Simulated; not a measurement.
Take Ba in the bcc (W type) structure (space group Im-3m, No. 229; a = 5.0200 Å) as the base.

(Cell as relaxed with PBE.)

Levels (PAW): PBE (420 eV, no spin-orbit coupling); r2SCAN (500 eV, scalar-relativistic without spin-orbit coupling).

Each level relaxes its own structure.

```csv
quantity,PBE,r2SCAN
volume per atom,63.25 Å³,65.11 Å³
lattice parameter a,5.020 Å,5.069 Å
band gap,zero,zero
```

PBE's volume per atom lies 1.86 Å³ below r2SCAN's (2.9 %); PBE's lattice parameter a lies 0.049 Å below r2SCAN's (1.0 %); the two agree on the band gap. Neither level is exact; r2SCAN is the comparison here, not a measurement.

Stability against distortions was not tested.
